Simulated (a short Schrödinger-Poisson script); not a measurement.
**Symmetric double-gate stack, ZrO2 on p-type Si(100)**

Structure: symmetric double-gate stack, ZrO2 on p-type Si(100), at 300 K.

```tsv
layer	material	thickness (nm)	Na (cm⁻³)
1	ZrO2	7.9	-
2	Si	10	8e17
3	ZrO2	7.9	-
```

Constants are typed, rounded textbook-type inputs, not results; the design itself was drawn at random and stands for no fabricated device. ZrO2: permittivity 25, conduction-band edge (eV) 1.45, gap (eV) 5.7, electron mass (mₑ) 0.3. Si: permittivity 11.7, conduction-band edge (eV) 0, gap (eV) 1.124, Nv at 300 K (cm⁻³) 3.1e19.

Channel valleys (confinement mass, in-plane density-of-states mass, number): Δ2 0.916, 0.19, 2; Δ4 0.19, 0.417, 4. At the gates, both at one voltage, the conduction-band edge of layer 1 lies 1.48 eV − eVg above the Fermi level of the channel. Gaps are held at their typed values at every temperature. Mesh 0.03 nm at interfaces.

From a short Schrödinger-Poisson script (our own, NumPy): 1D Poisson equation in equilibrium, electrons quantum, Hartree (BenDaniel-Duke, 12 states a valley, the channel's in-plane mass for all, wave functions ending at the dielectric), parabolic valleys, classical holes, full ionisation, no traps, pinning or gate leakage.

```
Vg (V)  electrons (cm⁻²)  C (μF/cm²)  Δ2 E0 (meV)  Δ2 E1 (meV)  Δ4 E0 (meV)  Δ4 E1 (meV)
------  ----------------  ----------  -----------  -----------  -----------  -----------
-0.25             8.16e7     < 0.003        320.2        330.2        336.1        393.1
-0.2              5.64e8     0.00356        270.3        280.2        286.1        343.1
-0.15             3.88e9      0.0243        220.4        230.4        236.3        293.3
-0.1             2.58e10       0.155        171.5        181.4        187.3        244.3
-0.05            1.43e11       0.709        127.2        136.6        143.1        199.6
0                5.06e11        1.64         94.6        102.7        110.8        165.9
0.05             1.13e12        2.32         73.7         79.8         90.8        143.6
0.1              1.93e12        2.75         59.3         63.6         78.0        128.4
0.15             2.83e12        3.03         48.1         50.9         69.3        117.1
0.2              3.81e12        3.24         38.7         40.5         62.9        108.5
0.25             4.85e12        3.41         30.4         31.6         58.0        101.5
0.3              5.93e12        3.54         23.0         23.8         54.1         95.8
0.35             7.05e12        3.65         16.3         16.8         51.0         90.9
0.4              8.21e12        3.75         10.1         10.5         48.3         86.8
0.45             9.39e12        3.82          4.4          4.6         46.1         83.2
0.5              1.06e13        3.89         -1.0         -0.8         44.1         80.0
0.55             1.18e13        3.95         -6.1         -6.0         42.3         77.1
0.6              1.31e13        4.00        -10.9        -10.8         40.8         74.5
0.65             1.43e13        4.04        -15.6        -15.5         39.3         72.1
0.7              1.56e13        4.08        -20.0        -19.9         38.0         69.9
0.75             1.69e13        4.11        -24.3        -24.2         36.8         67.8
```

Subbands count from the Fermi level. The capacitance is that of both gates.
